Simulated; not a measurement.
Start from Gd in the hcp (Mg type) structure (space group P6_3/mmc, No. 194; a = 3.5688 Å, c = 5.7001 Å; ferromagnetic; relaxed with 0.1 eV smearing). Axes: x lies along a and z along c of the hexagonal cell.

Level of theory: PBEsol, PAW, cutoff 420 eV, without spin-orbit coupling, earlier PAW set.

Modification: uniaxial strain ε_zz = +3.15 %, all other strain components held at zero, atoms relaxed at fixed cell.

### Question
Predict the stress tensor and what it implies for the stiffness.

### Answer
Stress of the strained cell less that of the base (GPa, compression positive):
```
   -0.5     0.0     0.0
    0.0    -0.5     0.0
    0.0     0.0    -2.1
```

Then −Δσ_ii/ε with ε = 0.0315 gives secant stiffness values (nonlinear terms included at this strain): C33 ≈ 68 GPa, C13 ≈ 14 GPa and C23 ≈ 14 GPa.

As a check, the harmonic strain energy −½ V₀ Δσ:ε is 6.6 meV/atom; the computed energy rise is 6.7 meV/atom.

The magnetic state is the one reached from the starting moments; the real material's order can differ, and small cells can't hold many antiferromagnetic ones. The state of the 4f shell was not checked for lower solutions. No phonon test of stability was made.
